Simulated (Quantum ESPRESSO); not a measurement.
A self-consistent single point of SrF2 (Fm-3m, 3 atoms in the cell) with Quantum ESPRESSO.

Computed with PBE, SSSP 1.1.2 efficiency (PBE) pseudopotentials (plane waves; Quantum ESPRESSO).

The change in words: lattice scaled by 0.985; ecutwfc: 40 Ry → 24 Ry; ecutrho: 320 Ry → 192 Ry. Reference geometry:
```
SrF2
1.0
    0.00000     2.91030     2.91030
    2.91030     0.00000     2.91030
    2.91030     2.91030     0.00000
Sr F
1 2
Cartesian
  0.00000   0.00000   0.00000
  4.36545   4.36545   4.36545
  1.45515   1.45515   1.45515
```

Reference input (self-consistent single point, DFT, PBE, plane waves, SSSP 1.1.2 efficiency (PBE) pseudopotentials): ecutwfc = 40 Ry; ecutrho = 320 Ry; occupations = fixed; potentials = {Sr: Sr_pbe_v1.uspp.F.UPF, F: f_pbe_v1.4.uspp.F.UPF}; K_POINTS = automatic 7 7 7 0 0 0; nbnd = 16; conv_thr = 1e-10 Ry; mixing_beta = 0.7. This run's input differs from it in these lines:

```diff
@@ -9,7 +9,7 @@
  ibrav = 0
- celldm(1) = 7.7777131634
+ celldm(1) = 7.6610462099
  nat = 3
  ntyp = 2
- ecutwfc = 40
- ecutrho = 320
+ ecutwfc = 24
+ ecutrho = 192
  occupations = 'fixed'
```

The program printed (abridged):

```
     Self-consistent Calculation

     iteration #  1     ecut=    24.00 Ry     beta= 0.70

     negative rho (up, down):  6.540E-02 0.000E+00

     total energy              =    -167.57310585 Ry
     estimated scf accuracy    <       0.35969976 Ry

     iteration #  2     ecut=    24.00 Ry     beta= 0.70

     negative rho (up, down):  6.636E-02 0.000E+00

     total energy              =    -167.65162376 Ry
     estimated scf accuracy    <       0.32085461 Ry

     iteration #  3     ecut=    24.00 Ry     beta= 0.70

     negative rho (up, down):  6.751E-02 0.000E+00

     total energy              =    -167.71842529 Ry
     estimated scf accuracy    <       0.00315496 Ry

   [... 9 blocks of this kind left out ...]

     iteration # 13     ecut=    24.00 Ry     beta= 0.70

     negative rho (up, down):  6.739E-02 0.000E+00

     total energy              =    -167.71913626 Ry
     estimated scf accuracy    <          5.6E-10 Ry

     iteration # 14     ecut=    24.00 Ry     beta= 0.70

     negative rho (up, down):  6.739E-02 0.000E+00
     End of self-consistent calculation

     highest occupied, lowest unoccupied level (ev):     3.4582   10.5890

!    total energy              =    -167.71913626 Ry
     estimated scf accuracy    <          1.0E-13 Ry

     convergence has been achieved in  14 iterations

     negative rho (up, down):  6.739E-02 0.000E+00

     Forces acting on atoms (cartesian axes, Ry/au):

     atom    1 type  1   force =     0.00000000    0.00000000    0.00000000
   [... zero for the other atoms too ...]

     Total force =     0.000000     Total SCF correction =     0.000000

     negative rho (up, down):  6.739E-02 0.000E+00
          total   stress  (Ry/bohr**3)                   (kbar)     P=     -403.34
  -0.00274182   0.00000000   0.00000000         -403.34        0.00        0.00
   0.00000000  -0.00274182   0.00000000            0.00     -403.34        0.00
   0.00000000   0.00000000  -0.00274182            0.00        0.00     -403.34

   JOB DONE.
```

The run converged in 14 iterations. Against the reference run the free energy goes up by 962 meV/atom, the pressure goes from 0.92 to -40.33 GPa and the gap on the mesh goes from 6.902 to 7.131 eV. The large negative pressure and nearly all of the energy rise are artefacts of the cutoff of 24 Ry, which is too low for these pseudopotentials (Pulay stress and an incomplete basis). Compression by itself would raise the pressure.

The starting cell comes from a database of computed structures (which also holds hypothetical and non-ambient phases and stackings), without a prior relaxation at this level. Its lattice was rescaled by a random factor within 2.5 % of one. For this run, on top of that: lattice scaled by 0.985.
